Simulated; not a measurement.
A calculation on fluorite SrF2 returned lattice constant a 5.780 Å, cohesive energy 5.47 eV/atom.

For reference: cohesive energy 5.34 ± 0.03 eV/atom (worked out here from tabulated enthalpies at 298 K, copied from a table, unchecked, brought to a static lattice with a Debye model, atoms in their spin–orbit ground levels; inputs from the CRC Handbook).

Q: Which level of theory produced these numbers?
A) LC-ωPBE
B) r²SCAN0
C) r²SCAN-D4
D) PBE-D4

A: C, r²SCAN-D4

The others give: LC-ωPBE 5.820 Å, 5.37 eV/atom; PBE-D4 5.827 Å, 5.34 eV/atom; r²SCAN0 5.767 Å, 5.25 eV/atom.

Unless a cell is named, each level is at its own relaxed cell (LC-ωPBE 16.43, PBE-D4 16.49, r²SCAN-D4 16.09, r²SCAN0 15.99 Å³/atom).

The program's density-functional and Hartree–Fock values are scalar-relativistic unless marked +SOC, with PAW data made under PBE.
